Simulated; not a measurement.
We look at the energy of the reaction as written. Reaction: cell B → cell A. The sign is products less reactants.

Cell A: a sheet of composition Ga4 laid out as a (010) plane of Ga (Cmce), 4 atoms, square cell of 4.58 Å (21.0 Å²), symmetry Pbcm within 0.02 Å, 1.4 Å thick under 16 Å of vacuum, in-plane vectors held at the crystal's; planes from bottom to top: Ga2 × 2; all atoms within 0.5 Å of the crystal's sites, in a cell too small to show a reconstruction; a model cell; spin state with PBE: run without spin, k-point mesh 10×10×1.
```yaml
crystal:
  lattice:
    - [4.58365, 0.00000, 0.00000]
    - [0.00000, 4.58213, 0.00000]
    - [0.00000, 0.00000, 17.49028]
  atoms:
    - { symbol: Ga, position: [0.00000, 0.09850, 0.45972] }
    - { symbol: Ga, position: [0.00000, 0.59850, 0.54028] }
    - { symbol: Ga, position: [0.50000, 0.40150, 0.45972] }
    - { symbol: Ga, position: [0.50000, 0.90150, 0.54028] }
```

Cell B: a sheet of composition Ga4 built on Ga (Cmce) (100), with all atoms started on that crystal's sites and moved by up to 0.39 Å in the relaxation, 4 atoms, rectangular cell of 7.74 × 4.58 Å (35.5 Å²), symmetry Cmmm within 0.02 Å, 0.0 Å thick under 16 Å of vacuum, in-plane vectors held at the crystal's; planes from bottom to top: Ga4, all atoms in one plane; spin state with PBE: run without spin, k-point mesh 6×10×1.
```xyz
4
Lattice="7.7413 0.0000 0.0000 0.0000 4.5821 0.0000 0.0000 0.0000 16.0000" Properties=species:S:1:pos:R:3 pbc="T T T"
Ga     1.3077    -0.0029     8.0000
Ga     2.5629     2.2882     8.0000
Ga     5.1784     2.2939     8.0000
Ga     6.4335     4.5850     8.0000
```

All numbers come from an electronic-structure code, plane waves with PAW, its PAW set soft_1, cutoff 420 eV, 500 eV for r2SCAN. The structures are at rest with PBE, within the held lattices; other levels are single points on them. Neutral cells; Fermi-Dirac smearing of at most 0.10 eV in the solids, energies taken to zero width. The lattices are those relaxed with PBE or held as stated, so at other levels the solids can be strained, which adds to the spread. A dispersion term (D3(BJ), or D4 for r2SCAN) was computed beside these levels and is taken off wherever the name lacks it. Space groups of crystals are read within 0.01 Å. Nuclei at rest; no vibrational terms. Cell A has symmetry Pbcm within 0.02 Å and got no random move, so less symmetric positions, which may lie lower, weren't tried. Cell B has symmetry Cmmm within 0.02 Å and got no random move, so less symmetric positions, which may lie lower, weren't tried.

Question: Predict the value from PBE.

Answer: -1.19 eV, for cell B → cell A.

Question: What do the other levels give, and how wide is the spread?

Answer: 
```csv
Method,value (eV),less PBE
r2SCAN,-1.39,-0.20
```

The levels shown span 0.20 eV, from r2SCAN (-1.39) to PBE (-1.19).
